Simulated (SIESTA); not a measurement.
**Several settings converged on H4BrN (P-43m, 6 atoms in the cell)**

```
H4BrN
1.0
    4.01210     0.00000     0.00000
    0.00000     4.01210     0.00000
    0.00000     0.00000     4.01210
H Br N
4 1 1
Direct
  0.14921   0.14921   0.85079
  0.14921   0.85079   0.14921
  0.85079   0.85079   0.85079
  0.85079   0.14921   0.14921
  0.50000   0.50000   0.50000
  0.00000   0.00000   0.00000
```

Base method: SIESTA with LDA PW92, numerical atomic orbitals DZP, PseudoDojo LDA standard norm-conserving potentials (rewritten from UPF to PSML).

Base settings: XC.functional = LDA; XC.authors = PW92; potentials = PseudoDojo LDA standard; PAO.BasisSize = DZP; PAO.EnergyShift = 0.01 Ry; MeshCutoff = 350 Ry; kgrid.MonkhorstPack = 5 5 5; OccupationFunction = FD; ElectronicTemperature = 10 K; MaxSCFIterations = 150.

Core times come from one kind of shared machine, to one figure; runs under 30 s give none.

**The force threshold of a relaxation**

On H4BrN (R3m, 6 atoms in the cell): one atom moved by 0.15 angstrom.

In this ladder: MD.TypeOfRun = FIRE; MD.Steps = 40. SIESTA compares MD.MaxForceTol with the largest Cartesian component of a force, while the table gives the length of the largest force vector, which can therefore exceed the threshold.

The mesh stays at the base's, so the ladder's end is converged at best in this setting alone.

Only quantities that move along the ladder and can be compared are tabulated.

| MD.MaxForceTol | free energy less the last step's (meV/atom) | largest force left (eV/Å) | relaxation steps | core time / last (rough) |
|---|---|---|---|---|
| 0.2 eV/Ang | 1.31 | 0.3062 | 15 | 0.4 |
| 0.1 eV/Ang | 0.13 | 0.1164 | 24 | 0.7 |
| 0.05 eV/Ang | 0.04 | 0.0744 | 25 | 0.8 |
| 0.03 eV/Ang | 0.00 | 0.0302 | 31 | 1 |
| 0.02 eV/Ang | 0.00 | 0.0302 | 31 | 1 |

Coarsest MD.MaxForceTol that holds the largest force left within 0.02 eV/Å of the last step, with all finer ones: 0.03 eV/Ang; the step before is off by 0.044 eV/Å.

Coarsest MD.MaxForceTol that holds the free energy within 0.5 meV/atom of the last step, with all finer ones: 0.1 eV/Ang; the step before is off by 1.3 meV/atom.

**The size of the supercell around a displaced atom**

On H₄BrN (P-43m, 6 atoms in the cell), and larger cells.

In this ladder: ElectronicTemperature = 0.05 eV.

Steps: 1 x 1 x 1 supercell, one H atom moved by 0.02 angstrom along z; 2 x 1 x 1 supercell, one H atom moved by 0.02 angstrom along z; and so on, with the mesh thinned in proportion.

Only quantities that move along the ladder and can be compared are tabulated.

```csv
atoms,largest change of a force by the displacement (eV/Å)
6,0.4353
12,0.4370
24,0.4370
48,0.4383
```

Smallest size that holds the largest change of a force by the displacement within 0.002 eV/Å: not settled: the last two steps still differ by 0.0014 eV/Å, over half the tolerance, so the ladder does not show it.

On the base run: the starting cell comes from a database of computed structures (which also holds hypothetical and non-ambient phases and stackings), without a prior relaxation at this level. Its lattice was rescaled by up to half a per cent. Values carry the incompleteness of an atom-centred basis. In the base run, forces exceed 1 eV/Å.

Left out of this page: 4 runs of the series failed or unconverged.
